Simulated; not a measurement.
The parent structure is SnSe in the GeS type structure (space group Pnma, No. 62; a = 11.2300 Å, b = 4.1118 Å, c = 4.2359 Å).

The change: every Se is replaced by S, then cell and atoms are relaxed.

Levels (PAW, earlier PAW set): PBEsol-D3(BJ) (420 eV, scalar-relativistic without spin-orbit coupling); r2SCAN (500 eV, scalar-relativistic without spin-orbit coupling); HSE06 (420 eV, spin-orbit coupling left out); PBEsol+SOC (420 eV, with spin-orbit coupling).

One geometry, relaxed with PBEsol-D3(BJ), under each level:

| level | band gap | lowest conduction level above the VBM at special points |
|---|---|---|
| PBEsol-D3(BJ) | 0.30 eV | Γ 0.30 eV; Y 0.74 eV; U 0.96 eV; Z 1.18 eV |
| r2SCAN | 0.38 eV | Γ 0.38 eV; Y 0.91 eV; U 1.08 eV; Z 1.31 eV |
| HSE06 | 0.60 eV | Γ 0.60 eV; Y 1.08 eV; U 1.29 eV |
| PBEsol+SOC | 0.28 eV | Γ 0.28 eV; Y 0.71 eV; U 0.89 eV; Z 1.06 eV |

Single points use the geometry relaxed with PBEsol-D3(BJ). The hybrid gap comes from the SCF mesh plus the semilocal run's edge points and a few special points and is an upper bound. Differences between runs with and without spin-orbit coupling are approximate. No phonon test of stability was made. The program warned that a D3 coordination switch lies within reach, so dispersion energies are less smooth here. PBEsol-D3(BJ) makes the cell of SnS too small (r2SCAN finds a pressure of 4.9 GPa in it), and compression narrows the gap of SnS. The gaps here, that of HSE06 included, are therefore too low for the material at ambient pressure, on top of the semilocal functionals' own underestimate.
